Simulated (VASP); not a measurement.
## ZnO: stress against strain

ZnO (wurtzite, P6_3mc, 12.401 Å³/atom and stress up to 0.16 GPa in the relaxed cell, c along z) under a strain ε along c (axis z), the other axes held. PBE in VASP (plane waves, PAW), 600 eV, 12×12×6 Γ-centred mesh, Gaussian smearing 0.05 eV; ions are relaxed within the symmetry of each strained cell, but held fixed in the run at zero strain, so that row can sit slightly off the line of the others. Stress is positive for a compressed cell.

Here s stands for strain and y for stress zz.

```
strain (%)  stress zz (GPa)
----------  ---------------
-1.50                  2.91
-1.00                  1.93
-0.50                  0.92
0.00                  -0.16
0.50                  -1.10
1.00                  -2.05
1.50                  -3.03
3.00                      ?
```

Fit y against s with a straight line, and predict the withheld value at s = 3.00.

Means: s 0, y -0.083. About the means, the sum of products is -13.900 and the sum of squares of s is 7.0000; the slope is their ratio. Least squares gives y = -0.083 - 1.9857·s. Residuals (row less fit): 0.014, 0.027, 0.010, -0.077, -0.024, 0.019, 0.032; standard error 0.042 (degrees of freedom: 5). The slope gives the elastic constant C33 = 199 ± 2 GPa (± standard error of the fit, which holds the terms cut off). At the withheld row, y = -0.083 - 1.9857 × 3.0 = -6.040 GPa. The calculation gives -6.01 GPa, 0.030 GPa above the prediction (0.3 % of the range of y with this row included). The row lies outside the fitted rows, so this is an extrapolation. From the scatter of the fitted rows alone, a prediction at this place has a standard error of 0.066 GPa, so the miss is 0.5 times that.

A polynomial of degree 2 through the 12 other runs of the series gives -6.03 there. The miss of the straight line is within the scatter of the fit, so it says little about curvature. Rows are the converged runs of the series near zero and its far end; series whose fitted rows scatter by over a few per cent of the range, as at a crossing or softening among them, aren't shown in this form, nor equations of state whose B0' disagrees with the runs' pressures. Most that stay on the fit to the last digits aren't either.
